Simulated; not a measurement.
Start of a relaxation of RuAl (1 1 0) on tetragonal HfO2 (1 0 0) (film strained to the substrate, started from cuts of the bulks and a machine-learned relaxation; slabs Hf16O32 and Al15Ru15, which can lie off the formulas), prepared with a machine-learned potential. The oxide was cut from the tetragonal phase but has already left that structure in the preparation, as its unevenly spaced Hf planes show:

```xyz
78
Lattice="5.2641 0.0000 -0.0896 0.0000 7.2087 0.0336 -0.0226 3.4290 27.5098" Properties=species:S:1:pos:R:3 pbc="T T T"
Hf     3.2965     1.9257     1.8964
Hf     3.3067     5.5189     1.8758
Hf     5.8887     7.3263     3.0512
Hf     5.8907     3.7165     3.0525
O      4.4094     7.3401     1.5813
O      4.4269     3.7216     1.5235
O      1.9608     7.3582     1.6470
O      1.9832     3.7049     1.6574
O      4.7694     1.9285     3.3183
O      4.8059     5.5122     3.2649
O      2.0579     1.9161     3.5077
O      2.0889     5.5165     3.4882
Hf     2.6916     1.8811     5.5026
Hf     2.5623     5.5521     5.5341
Hf     5.2390     7.2996     6.8635
Hf     5.1173     3.7814     6.8427
O      3.6471     7.2743     5.3590
O      3.5464     3.7652     5.3943
O      1.0731     7.2534     5.2107
O      1.0053     3.7489     5.2490
O      4.3029     1.9033     6.8967
O      4.0659     5.5509     7.1675
O      1.5868     1.7240     7.1373
O      1.3870     5.5605     7.2009
Hf     2.1515     1.8967     9.1455
Hf     2.3907     5.4023     9.0703
Hf     4.6809     7.3873    10.5524
Hf     4.8972     3.6494    10.4282
O      3.1301     7.3393     9.0866
O      3.3561     3.5801     8.8482
O      0.5551     7.4157     9.0070
O      0.7672     3.5842     8.8244
O      3.6859     1.9577    10.7795
O      4.0321     5.4637    10.4342
O      1.0250     1.9278    10.8988
O      1.3848     5.1929    10.7897
Hf     1.8673     1.6514    12.8037
Hf     1.6666     5.3467    12.8696
Hf     4.3846     7.0697    14.0604
Hf     4.3091     3.5721    14.1284
O      2.9855     7.0927    12.4798
O      2.6597     3.5354    12.8598
O      0.3822     7.1029    12.5369
O     -0.0032     3.9368    12.5296
O      3.3092     1.6000    14.3575
O      3.1689     5.4498    14.3858
O      0.4595     1.9130    14.1784
O      0.4116     5.3608    14.5210
Al     0.5475     3.0773    17.3549
Al     2.3164     5.4943    17.2419
Al     4.0396     7.9115    17.3285
Ru     4.9441     5.4935    17.2847
Ru     1.4020     7.8780    17.4508
Ru     3.1816     3.1033    17.3496
Al     2.3232     9.0886    19.4392
Al     4.0872     4.2896    19.3577
Al     0.5505     6.6604    19.4485
Ru     1.4506     4.2874    19.4074
Ru     3.1957     6.6661    19.3955
Ru     4.9500     9.0880    19.4115
Al     4.0900     7.8626    21.5198
Al     0.5927     3.0663    21.5561
Al     2.3388     5.4642    21.5377
Ru     3.2162     3.0687    21.5061
Ru     4.9731     5.4600    21.4891
Ru     1.4646     7.8625    21.5596
Al     0.6013     6.6496    23.7067
Al     2.3671     9.0576    23.6823
Al     4.1147     4.2434    23.6412
Ru     4.9935     9.0549    23.6132
Ru     1.4855     4.2473    23.6605
Ru     3.2409     6.6516    23.6359
Al     2.3878     5.4415    25.7487
Al     4.1481     7.8381    25.7496
Al     0.6390    10.2471    25.8117
Ru     1.5144     7.8538    25.7059
Ru     3.2715    10.2275    25.7120
Ru     5.0126     5.4392    25.6556
```

The numbers are results of PBE (plane waves to 420 eV, PAW), not measurements. Spin–orbit coupling is left out; the runs are not spin-polarised. Its k-point mesh 5×4×1, Fermi–Dirac width 0.05 eV.

Held fixed: cell quantities a, b, gamma; free forces relaxed under 0.04 eV/Å.

What does it relax into, and how much energy is released?

The energy falls by 3.393 eV, and the end has space group P1. The oxide doesn't return to the tetragonal structure: its Hf planes stay unevenly spaced.

```xyz
78
Lattice="5.2620 -0.0001 -0.1721 -0.0021 7.2086 -0.0504 -0.4764 3.1147 26.1719" Properties=species:S:1:pos:R:3 pbc="T T T"
Hf     3.1933     1.9322     1.1735
Hf     3.1334     5.4648     1.1320
Hf     5.7307     7.2725     2.3579
Hf     5.8010     3.7108     2.3686
O      4.1714     7.2981     0.8933
O      4.3948     3.6812     0.7683
O      1.6103     7.1804     0.8427
O      1.8650     3.6942     0.9798
O      4.7024     1.9261     2.5872
O      4.6814     5.4609     2.5692
O      1.9848     1.8326     2.8410
O      1.9473     5.5315     2.8680
Hf     2.4766     1.8940     4.9381
Hf     2.4835     5.5084     4.9212
Hf     5.0400     7.3185     6.1360
Hf     5.0409     3.7077     6.1536
O      3.5046     7.3052     4.6753
O      3.4921     3.6996     4.7045
O      0.9536     7.3223     4.6281
O      0.9579     3.6824     4.6381
O      4.0156     1.9107     6.3978
O      4.0274     5.5138     6.3708
O      1.2974     1.9140     6.6188
O      1.3013     5.5139     6.5929
Hf     1.8194     1.9238     8.6933
Hf     1.8187     5.5344     8.6758
Hf     4.3826     7.3485     9.8910
Hf     4.3758     3.7337     9.9078
O      2.8441     7.3314     8.4309
O      2.8323     3.7285     8.4580
O      0.3002     7.3284     8.3825
O      0.2965     3.7289     8.4085
O      3.3547     1.9370    10.1533
O      3.3673     5.5427    10.1247
O      0.6438     1.9201    10.3733
O      0.6391     5.5603    10.3634
Hf     1.1259     1.9706    12.4726
Hf     1.0560     5.5321    12.4601
Hf     3.6634     7.3113    13.6560
Hf     3.7233     3.7778    13.6969
O      2.1551     7.3159    12.2426
O      2.1761     3.7824    12.2606
O     -0.3891     7.4118    12.1610
O     -0.3515     3.7104    12.1332
O      2.6845     1.9448    13.9369
O      2.4596     5.5616    14.0632
O     -0.0164     2.0640    14.1604
O     -0.2722     5.5491    14.0196
Al     0.2969     2.5066    16.0719
Al     2.2710     4.9800    16.1420
Al     3.9400     7.3565    16.5282
Ru     4.8993     5.0236    16.0964
Ru     1.3041     7.3490    16.4495
Ru     2.9354     2.4851    16.1506
Al     2.2817     8.5993    18.4146
Al     3.9715     3.7596    18.2568
Al     0.4715     6.1569    18.5119
Ru     1.3377     3.7618    18.3432
Ru     3.0908     6.1235    18.4434
Ru     4.9273     8.6342    18.3299
Al     4.1230     7.4306    20.4633
Al     0.5595     2.5817    20.6113
Al     2.2539     4.9403    20.5362
Ru     3.1901     2.5817    20.5263
Ru     4.9041     4.9735    20.4331
Ru     1.4724     7.3976    20.5674
Al     0.6422     6.2146    22.6605
Al     2.4064     8.6131    22.7440
Al     4.0958     3.7729    22.5887
Ru     5.0405     8.6103    22.6557
Ru     1.4495     3.7379    22.6714
Ru     3.2845     6.2478    22.5553
Al     2.4419     5.0133    24.4725
Al     4.1056     7.3905    24.8489
Al     0.8185     9.8622    25.1038
Ru     1.4786     7.3460    24.9024
Ru     3.4424     9.8851    24.8527
Ru     5.0786     5.0227    24.5531
```
